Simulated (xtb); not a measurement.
xtb 6.7.1, GFN1-xTB: W(NMe)(Cl)(OMe)3 (C[N]=[W]([Cl])([O]C)([O]C)[O]C), 22 atoms. The geometry is a generated start, not checked to be a minimum at this level.

```
Item                      Result
-----------------  -------------
run flags                 --grad
method                  GFN1-xTB
--acc                1 (default)
--etemp (K)        300 (default)
basis functions               76
valence electrons             64
```

```xyz
22

W      0.5022     0.4294     0.2591
N     -1.2205     0.5010     0.7241
C     -2.6182     0.5672     1.0083
H     -3.1906     0.0068     0.2566
H     -2.8406     0.1381     1.9945
H     -2.9735     1.6066     1.0014
Cl     1.5826     1.5646     1.9784
O      1.1864    -1.1016     1.0545
C      1.4189    -1.7015     2.2964
H      2.1492    -2.5155     2.1947
H      1.8155    -0.9451     2.9943
H      0.4796    -2.1083     2.6982
O      0.9104     1.9346    -0.7386
C      0.5326     2.4559    -1.9767
H     -0.3588     3.0902    -1.8615
H      1.3453     3.0604    -2.4016
H      0.3025     1.6187    -2.6625
O      0.6368    -0.5060    -1.3931
C      0.1786    -1.7682    -1.7782
H     -0.0133    -2.3929    -0.8844
H     -0.7540    -1.6692    -2.3535
H      0.9289    -2.2653    -2.4103
```

Charge 0 and multiplicity 1 are set for this test and not shown to be the ground state.

One run each on 1 thread. Values of broydamp tried: 0.02, 0.05, 0.1, 0.2, 0.4 (default), 0.6, 0.8, 1.

Question: Which value of broydamp needs the fewest SCC iterations, and what happens away from it?

Answer: Fewest SCC iterations, within one of each other: 0.4 (default) with 10, 0.6 with 11. The count rises to 20 at 0.02. All converge to one solution.

```
broydamp       SCC iterations            end
-------------  --------------  -------------
0.02                       20  same solution
0.05                       19  same solution
0.1                        16  same solution
0.2                        13  same solution
0.4 (default)              10  same solution
0.6                        11  same solution
0.8                        12  same solution
1                          13  same solution
```
